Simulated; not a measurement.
Pt on the 1x1 (110) surface of rutile TiO2 (cut with top plane O), one in a 2x1 cell, energies for each (38.9 Å²). Energies are against an atom of fcc Pt, without zero-point or thermal terms; each row is named by its start.

Host crystal: rutile TiO2, with a band gap (PBE, scalar-relativistic without spin-orbit coupling).

Level of theory: PBE (plane waves to 420 eV, PAW).

Model: 49-atom slab, 12.7 Å thick at the start under the adsorbate, 4x3x1 mesh, Fermi-Dirac 0.01 eV, dipole correction, 24 atoms held, the rest relaxed; each run with such symmetry as its start has; spin-polarised but started from zero moments, so that magnetic states were not sought, no spin-orbit, no U, no dispersion correction.

A negative adsorption energy means that the adsorbate is more stable on the surface than in its reference. Starts that drift may end in the same place. Heights count from the host atoms within 0.3 Å of the top one.

| starting site | E_ads (eV) | height (Å) | nearest host atom (Å) | near neighbours (not all bonded) | change of the vacuum step (eV) | lateral drift (Å) | moment (μB) |
|---|---|---|---|---|---|---|---|
| top O | ___ | 1.92 | O 1.89 | O + 2 Ti | -0.51 | 0.0 | 0.0 |
| over Ti at depth 1.1 Å | ___ | ___ | O 2.04 | 2 O + Ti | -0.79 | 0.0 | 0.0 |
| over O at depth 1.2 Å | 3.67 | ___ | O 1.97 | O + 3 Ti | -1.27 | 0.5 | 0.0 |

Problem. Fill in the missing entries.

Solution. 
- top O, E_ads (eV): 4.23
- over Ti at depth 1.1 Å, E_ads (eV): 3.89
- over Ti at depth 1.1 Å, height (Å): 1.24
- over O at depth 1.2 Å, height (Å): 0.63
